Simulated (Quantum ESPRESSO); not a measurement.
One base run on BP (F-43m, 2 atoms in the cell) and variants with a few settings moved

```yaml
crystal:
  lattice:
    - [-2.27332, 0.00000, 2.27332]
    - [0.00000, 2.27332, 2.27332]
    - [-2.27332, 2.27332, 0.00000]
  atoms:
    - { symbol: B, position: [0.00000, 0.00791, 0.99697] }
    - { symbol: P, position: [0.25000, 0.25791, 0.24697] }
```

Base run A: Quantum ESPRESSO with PBE0, PseudoDojo standard norm-conserving (PBE) pseudopotentials, self-consistent single point.

Its settings: ecutwfc = 80 Ry; occupations = fixed; input_dft = pbe0; nqx1 = 4; nqx2 = 4; nqx3 = 4; potentials = {B: B.upf, P: P.upf}; K_POINTS = automatic 4 4 4 0 0 0; nbnd = 8; conv_thr = 1e-10 Ry; mixing_beta = 0.3.

The starting cell comes from a database of computed structures (which also holds hypothetical and non-ambient phases and stackings), without a prior relaxation at this level. Its lattice was rescaled by a random factor within 2.5 % of one.

ΔF is the free energy per atom less that of run A. A dash stands where there is no value to compare (another energy zero or no entropy term, no result, no spin, no clean gap, or a mesh too coarse for one). Total energies depend on the potentials, the functional and any Hubbard or dispersion term, so they are compared only between runs that share all of them.

Run A gave: gap on the mesh (eV) 2.809; k-points 36.

In runs B and H both atoms are also shifted rigidly, so that B sits at the origin. The crystal is the same, but the code then finds 24 symmetry operations instead of 1, which is why these runs have fewer k-points. The shifted mesh of run F leaves out Γ, where the valence band has its top, so its gap on the mesh is too wide. Its ΔF is likewise an effect of the k-point sampling, which is not converged at this density. Run G samples the exchange on only 2 × 2 × 2 q-points, which is too coarse, so its wider gap is a numerical artefact too.

Runs:
- B: input_dft: pbe0 → default; nqx1: 4 → default; nqx2: 4 → default; nqx3: 4 → default; tstress: default → true [PBE]
- C: input_dft: pbe0 → hse [HSE06]
- D: ecutwfc: 80 Ry → 64 Ry
- E: ecutwfc: 80 Ry → 56 Ry
- F: K_POINTS: automatic 4 4 4 0 0 0 → automatic 4 4 4 0 0 1
- G: nqx1: 4 → 2; nqx2: 4 → 2; nqx3: 4 → 2; ecutfock: default → 80 Ry
- H: input_dft: pbe0 → pw91; nqx1: 4 → default; nqx2: 4 → default; nqx3: 4 → default; tstress: default → true [PW91]

Problem. What does run B change against A?

Solution. The gap on the mesh goes from 2.809 to 1.339 eV.

Problem. What does run H change against A?

Solution. The gap on the mesh goes from 2.809 to 1.366 eV.

Problem. What does run E change against A?

Solution. The free energy rises by 7.3 meV/atom and the gap on the mesh moves little (2.809 to 2.806 eV).

```tsv
run	ΔF (meV/atom)	gap on the mesh (eV)	k-points
A	0.00	2.809	36
B	–	1.339	8
C	–	2.057	36
D	1.86	2.808	36
E	7.3	2.806	36
F	-81.1	3.666	128
G	–	3.344	36
H	–	1.366	8
```
